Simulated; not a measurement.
Base system: RbVF3 in the cubic perovskite structure (space group Pm-3m, No. 221; a = 4.187 Å; ferromagnetic).

Calculations: PBEsol+U (U_eff on d states: V 3.25 eV), no spin-orbit coupling.

Each order is relaxed in cell and atoms; arrows give the starting signs on the magnetic atoms.

One change was made to it. Results:

The band gap increases by 0.215 eV to 2.76 eV; the energy drops by 2 meV/atom.

Problem. Which of these changes matches the shifts?
A. ↑↓ start, q = (0, 0, 1/2), 10 atoms
B. ↑↓ start, q = (0, 1/2, 1/2), 10 atoms
C. non-magnetic
D. ↑↓ start, q = (1/2, 1/2, 1/2), 10 atoms

Solution. A, ↑↓ start, q = (0, 0, 1/2), 10 atoms. For comparison, the band gap in the other runs: non-magnetic gives zero; ↑↓ start, q = (1/2, 1/2, 1/2), 10 atoms gives 3.29 eV; ↑↓ start, q = (0, 1/2, 1/2), 10 atoms gives 3.02 eV.

The magnetic state is the one reached from the starting moments; the real material's order can differ, and small cells can't hold many antiferromagnetic ones. Stability against distortions was not tested. A gap here joins edges of opposite spin (a spin-flip gap). Spin-polarised in the final run: ↑↓ start, q = (0, 0, 1/2), 10 atoms, base, ↑↓ start, q = (1/2, 1/2, 1/2), 10 atoms and ↑↓ start, q = (0, 1/2, 1/2), 10 atoms; the other runs are not. Many cubic perovskites are stable only at high temperature; tilts and polar distortions were not tested. The U values are a database's picks, fitted on other projectors than the ortho-atomic ones used here.
